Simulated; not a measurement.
wurtzite AlN, cell Al48N48, at 300 K and a fixed volume of 10.65 Å³/atom (total pressure 1.0 GPa in the classical run, on this k-sampling). Calculation: PBE (plane waves, PAW). k-points: Γ only. The nuclei were sampled twice by Langevin dynamics: as classical particles (1.1 ps), and as quantum particles by path-integral MD with a ring of 6 beads (0.4 ps). The classical run's thermal shifts were scaled from its mean of 300 K to the target. The cell holds no acoustic waves longer than itself, so both runs' U_iso are lower than the bulk crystal's. k_BT = 25.9 meV.

```json
[
 {"quantity": "kinetic energy of the nuclei (meV/atom)", "classical nuclei": "(withheld)", "quantum nuclei": "(withheld)"},
 {"quantity": "potential energy above the static lattice (meV/atom)", "classical nuclei": "(withheld)", "quantum nuclei": "58 ± 1"},
 {"quantity": "pressure above the static lattice's (GPa)", "classical nuclei": "1.11 ± 0.03", "quantum nuclei": "1.85 ± 0.02"},
 {"quantity": "U_iso of Al (mean-square displacement along one axis)", "classical nuclei": "0.0023 Å²", "quantum nuclei": "(withheld)"},
 {"quantity": "U_iso of N (mean-square displacement along one axis)", "classical nuclei": "(withheld)", "quantum nuclei": "0.0029 Å²"},
 {"quantity": "Al-N bond: mean and spread (Å)", "classical nuclei": "1.908, 0.046", "quantum nuclei": "1.908, 0.058"},
 {"quantity": "shift of the gap at the cell's Γ point from the static lattice (meV)", "classical nuclei": "(withheld)", "quantum nuclei": "-250"}
]
```

Complete the blanks.


- kinetic energy of the nuclei (meV/atom), classical nuclei: 39
- kinetic energy of the nuclei (meV/atom), quantum nuclei: 58
- potential energy above the static lattice (meV/atom), classical nuclei: 39 ± 1
- U_iso of Al (mean-square displacement along one axis), quantum nuclei: 0.0025 Å²
- U_iso of N (mean-square displacement along one axis), classical nuclei: 0.0023 Å²
- shift of the gap at the cell's Γ point from the static lattice (meV), classical nuclei: -180
